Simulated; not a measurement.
Convergence series on a (001) slab of Sn (cut from a parent of space group no. 227; 4 atoms in the cell)

```xyz
4
Lattice="4.6331 0.0000 0.0000 -4.6331 4.6331 0.0000 0.0000 0.0000 16.9275" Properties=species:S:1:pos:R:3 pbc="T T T"
Sn     0.0000     0.0000     7.6425
Sn     2.3166     0.0000     6.0000
Sn    -2.3166     2.3166    10.9275
Sn     0.0000     2.3166     9.2850
```

Method: PBE, PAW files (plane waves).

The starting cell comes from a database of computed structures (which also holds hypothetical and non-ambient phases and stackings), without a prior relaxation at this level. The slab is cut from that crystal, and its faces are unrelaxed. Its lattice was rescaled in the plane by a random factor within 2.5 % of one.

Held fixed: basis.ecutwfc = 420 eV; kpoints.mp_grid.grid = 10 10 1; hamiltonian.xc = pbe; hamiltonian.pseudopotentials = {kind: paw} (the program's default PAW files); scf.occupations.method = cold; scf.occupations.width = 0.2 eV.

ΔF is the free energy per atom less that of the last row (28.0).

The series runs over vacuum between outermost atoms (Å) = 3.0; 4.0; 5.0; 6.0; 8.0; 10.0; 12.0; 15.0; 18.0; 22.0; 28.0.

Task: From which setting on does the energy stay within 10 meV/atom of the last one?

Result: From vacuum between outermost atoms (Å) = 5.0 on; the one before it is off by 63 meV/atom.

Task: From which setting on does the largest force stay within 0.01 eV/Å of the last one?

Result: From vacuum between outermost atoms (Å) = 8.0 on; the one before it is off by 0.026 eV/Å. The value it settles on is 0.300 eV/Å at this level of theory and with the other settings as held.

| vacuum between outermost atoms (Å) | ΔF (meV/atom) | largest force (eV/Å) | plane waves |
|---|---|---|---|
| 3.0 | -263.0 | 1.280 | 3339 |
| 4.0 | -63.0 | 0.633 | 3765 |
| 5.0 | -3.9 | 0.358 | 4161 |
| 6.0 | 2.3 | 0.327 | 4589 |
| 8.0 | 0.66 | 0.304 | 5419 |
| 10.0 | 0.09 | 0.301 | 6289 |
| 12.0 | 0.01 | 0.300 | 7129 |
| 15.0 | 0.00 | 0.300 | 8355 |
| 18.0 | 0.00 | 0.300 | 9613 |
| 22.0 | 0.00 | 0.300 | 11305 |
| 28.0 | 0.00 | 0.300 | 13823 |

Left out of this page: 1 run of the series outside the window shown, repeating another row's setting, or not comparable.

Keys are those of the program.
